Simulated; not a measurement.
# Li2S: energy against strain

Li2S (antifluorite, Fm-3m, 15.479 Å³/atom at rest) under an equal strain ε in the (001) plane with the normal axis free, as in a coherent film. PBE in a plane-wave DFT program (PAW, default set), 420 eV, 10×10×10 Γ-centred mesh, Fermi-Dirac smearing 0.05 eV; ions are relaxed within the symmetry of each cell.

Here s stands for strain and y for E less E0.

```csv
strain (%),E less E0 (meV/atom)
-1.50,2.11
-1.00,0.93
-0.50,0.23
0.00,0.00
0.50,0.23
1.00,0.90
1.50,2.01
3.00,?
```

The 7 complete rows are fitted with a parabola, y against s. Least squares gives y = 0.000 - 0.0257·s + 0.9152·s². Residuals (row less fit): 0.012, -0.011, -0.012, 0.000, 0.014, 0.011, -0.011; standard error 0.014 (degrees of freedom: 4). Twice the quadratic coefficient over the volume, 2 × 0.9152 meV × 10⁴ × 0.1602 / 15.479 Å³, is twice the biaxial elastic modulus of this plane = 189 ± 1.3 GPa.

Predict the withheld y at s = 3.00 from the fit, and compare with the calculation.

y = 0.000 - 0.0257 × 3.0 + 0.9152 × 3.0² = 8.160 meV/atom. The calculation gives 7.86 meV/atom, 0.300 meV/atom below the prediction (3.8 % of the range of y in the table). The row lies outside the fitted rows, so this is an extrapolation. From the scatter of the fitted rows alone, a prediction at this place has a standard error of 0.055 meV/atom, so the miss is 5.5 times that.

One order more, fitted to all 13 runs of the series, follows each within 0.01, so the miss is the next term of a smooth law. Rows are the converged runs of the series near zero and its far end; series whose fitted rows scatter by over a few per cent of the range, as at a crossing or softening among them, aren't shown in this form. Most that stay on the fit to the last digits aren't either.
